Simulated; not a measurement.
**PbTiO3: Pb on a Ti site (antisite), symmetric start**

Start from a 20-atom supercell of PbTiO3 (space group P4mm, No. 99; a = 3.8589 Å, c = 4.2691 Å) at its relaxed geometry.

One thing is altered: a neutral Pb on a Ti site (antisite), symmetric start, atoms relaxed at fixed cell.

All numbers come from PBEsol/PAW, scalar-relativistic without spin-orbit coupling, earlier PAW set. k-mesh 5×5×5 (Γ-centred); smearing 0.01 eV (Fermi–Dirac).

| quantity | base | changed | shift |
|---|---|---|---|
| pressure | 0.0 GPa | 7.1 GPa | +7.1 GPa |
| gap of the supercell | 1.71 eV | 1.63 eV | -0.08 eV |
| total moment of the cell | – | 0.0 μB | – |
| energy gained by relaxation | – | 2.28 eV | – |
| mean distance from the defect site to its nearest host atoms | 176 pm | 206 pm | +30 pm |

Final structure:

```yaml
crystal:
  lattice:
    - [3.85890, -3.85890, -4.26915]
    - [-3.85890, 3.85890, -4.26915]
    - [3.85890, 3.85890, 4.26915]
  atoms:
    - { symbol: Pb, position: [0.52309, 0.52309, 0.50000] }
    - { symbol: Ti, position: [0.01284, 0.01284, 0.50000] }
    - { symbol: Ti, position: [0.01396, 0.51396, 0.00000] }
    - { symbol: Ti, position: [0.51396, 0.01396, 0.00000] }
    - { symbol: Pb, position: [0.49048, 0.49048, 0.98441] }
    - { symbol: Pb, position: [0.00606, 0.00606, 0.01559] }
    - { symbol: Pb, position: [0.00606, 0.49048, 0.50000] }
    - { symbol: Pb, position: [0.49048, 0.00606, 0.50000] }
    - { symbol: O, position: [0.28169, 0.28169, 0.50000] }
    - { symbol: O, position: [0.80565, 0.80565, 0.50000] }
    - { symbol: O, position: [0.80877, 0.30877, 0.00000] }
    - { symbol: O, position: [0.30877, 0.80877, 0.00000] }
    - { symbol: O, position: [0.57594, 0.31246, 0.23652] }
    - { symbol: O, position: [0.05561, 0.80596, 0.25035] }
    - { symbol: O, position: [0.05561, 0.30526, 0.74965] }
    - { symbol: O, position: [0.57594, 0.83942, 0.76348] }
    - { symbol: O, position: [0.31246, 0.57594, 0.23652] }
    - { symbol: O, position: [0.80596, 0.05561, 0.25035] }
    - { symbol: O, position: [0.83942, 0.57594, 0.76348] }
    - { symbol: O, position: [0.30526, 0.05561, 0.74965] }
```

Other magnetic orders, which the real material may have, were not ruled out. The cell is small, so the values are those of an ordered compound at a high defect concentration; dilute-limit values will differ. The defect started on the symmetric site and kept its symmetry, so it may sit on a saddle. Spin-orbit coupling, missing from the scalar runs, can matter with Pb. Seeded moments were not kept for Pb on a Ti site (antisite). Spin-polarised in the final run: Pb on a Ti site (antisite); the other runs are not. The defect cell is spin-polarised and ends with 0.0 μB.
